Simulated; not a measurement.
The parent structure is ZrO$_{2}$ (space group P4_2/nmc, No. 137).

```xyz
6
Lattice="3.5844 0.0000 0.0000 0.0000 3.5844 0.0000 0.0000 0.0000 5.1771" Properties=species:S:1:pos:R:3 pbc="T T T"
Zr     0.0000     0.0000     0.0000
Zr     1.7922     1.7922     2.5886
O      0.0000     1.7922     1.0430
O      0.0000     1.7922     3.6316
O      1.7922     0.0000     1.5455
O      1.7922     0.0000     4.1341
```

The other end (x = 1) is HfO$_{2}$ (space group P4_2/nmc, No. 137): 10.96 Å³/atom, gap 4.57 eV; this end may not be an ambient phase.

All numbers come from DFT with PBEsol, PAW potentials and a 420 eV plane-wave cutoff, scalar-relativistic without spin-orbit coupling.

Base values:

```
Quantity           Result
---------------  --------
Volume per atom  11.09 Å³
Band gap          4.00 eV
```

Modification: Hf replaces 75.0 % of the Zr, ordered in a cell of 12 atoms (starting symmetry P-42m) and fully relaxed.

Tabulated Pauling electronegativity and covalent radius: Zr 1.33, 1.75 Å; Hf 1.30, 1.75 Å.

Starting cell:

```yaml
crystal:
  lattice:
    - [-3.57382, -3.57382, 0.00000]
    - [-3.57382, 3.57382, 0.00000]
    - [0.00000, 0.00000, -5.16178]
  atoms:
    - { symbol: Hf, position: [0.00000, 0.00000, 0.00000] }
    - { symbol: Hf, position: [0.50000, 0.50000, 0.00000] }
    - { symbol: Zr, position: [0.50000, 0.00000, 0.50000] }
    - { symbol: Hf, position: [0.00000, 0.50000, 0.50000] }
    - { symbol: O, position: [0.75000, 0.25000, 0.79853] }
    - { symbol: O, position: [0.25000, 0.75000, 0.79853] }
    - { symbol: O, position: [0.75000, 0.25000, 0.29853] }
    - { symbol: O, position: [0.25000, 0.75000, 0.29853] }
    - { symbol: O, position: [0.75000, 0.75000, 0.70147] }
    - { symbol: O, position: [0.25000, 0.25000, 0.70147] }
    - { symbol: O, position: [0.75000, 0.75000, 0.20147] }
    - { symbol: O, position: [0.25000, 0.25000, 0.20147] }
```

Problem. What happens to the gap character?

Solution. The gap character (in this cell's own zone, which can be folded) is indirect, Z → Γ.

Problem. What does the calculation give for the volume per atom after the change?

Solution. The volume per atom drops by 0.10 Å³ to 10.99 Å³.

Problem. What does the calculation give for the band gap after the change?

Solution. The band gap increases by 0.37 eV, from 4.00 eV to 4.37 eV.

Each cell is one ordered arrangement of few atoms, which overstates ordering effects compared with a random alloy. Spin-orbit coupling, missing from the scalar runs, can matter with Hf. No phonon test of stability was made. This is not the structure that ZrO2 has at room temperature and ambient pressure. This is not the structure that HfO2 has at room temperature and ambient pressure. Labels are those of the standard path for the cell's own space group.
